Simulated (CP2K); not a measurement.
Band structure of a (001) slab of Y (cut from a parent of space group no. 194; 4 atoms in the cell).

```yaml
crystal:
  lattice:
    - [3.63752, 0.00000, 0.00000]
    - [-1.81876, 3.15018, 0.00000]
    - [0.00000, 0.00000, 24.73850]
  atoms:
    - { symbol: Y, position: [0.00000, 0.00000, 0.67662] }
    - { symbol: Y, position: [0.00000, 0.00000, 0.44113] }
    - { symbol: Y, position: [0.33333, 0.66667, 0.32338] }
    - { symbol: Y, position: [0.66667, 0.33333, 0.55887] }
```

Method: CP2K with PBE, GPW, DZVP-MOLOPT-PBE-GTH basis, GTH-PBE potentials (POTENTIAL_UZH).

Settings: CUTOFF = 500 Ry; REL_CUTOFF = 50 Ry; SMEAR/METHOD = GAUSSIAN; SIGMA = 0.2 eV; KPOINTS/SCHEME = MONKHORST-PACK 10 10 1; GAMMA_CENTERED = T; XC_FUNCTIONAL = PBE; Y/BASIS_SET = DZVP-MOLOPT-PBE-GTH-q11; Y/POTENTIAL = GTH-PBE-q11; METHOD = GPW; EPS_DEFAULT = 1e-10; EXTRAPOLATION = USE_GUESS; NGRIDS = 5; SCF_GUESS = ATOMIC.

The starting cell was generated: these elements placed on a structure prototype, without a prior relaxation; it need not be a known phase or ordering of this composition. The slab is cut from that crystal, and its faces are unrelaxed. Its lattice was rescaled in the plane by a random factor within 2.5 % of one. The two faces of this cut differ, and no dipole correction was used. Values carry the incompleteness of an atom-centred basis.

Levels in eV from the Fermi level, bands 19 to 24:
```csv
point,19,20,21,22,23,24
Γ,-2.94,-2.14,0.15,0.19,0.62,0.97
M,-1.37,-1.25,-0.60,-0.48,0.01,0.56
K,-0.55,-0.52,-0.43,-0.09,-0.08,0.35
```

Bands cross the Fermi level along this path, so the cell is metallic at this level.

Higher empty bands are left out: an atom-centred basis made for the valence describes them poorly.
